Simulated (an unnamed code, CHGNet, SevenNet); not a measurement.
Lattice parameter a of SnS₂ (P6₃mc, No. 186; structure not from a measured cell) at several levels of theory

No measured value is used here.

| level (code) | value (Å) |
|---|---|
| CHGNet 0.3.0 (CHGNet) | 3.727 |
| SevenNet-l3i5 (SevenNet) | 3.703 |
| LDA (unnamed code) | (withheld) |
| PBE (unnamed code) | 3.702 |
| PBEsol (unnamed code) | (withheld) |
| PBE-D3(BJ) (unnamed code) | 3.668 |
| PBE-D4 (unnamed code) | 3.667 |

Question: What belongs in the gaps?

Answer: 
- LDA (unnamed code), value (Å): 3.631
- PBEsol (unnamed code), value (Å): 3.651

CHGNet 0.3.0, SevenNet-l3i5, LDA, PBE, PBEsol, PBE-D3(BJ), PBE-D4: the relaxation could not lower the start's symmetry, so the cell can be a saddle point above a distorted one. The unnamed code's density-functional and Hartree–Fock values are scalar-relativistic unless marked +SOC, with PAW data made under PBE.

Machine-learned potentials (CHGNet 0.3.0, SevenNet-l3i5) are trained on DFT data, which may include these solids.
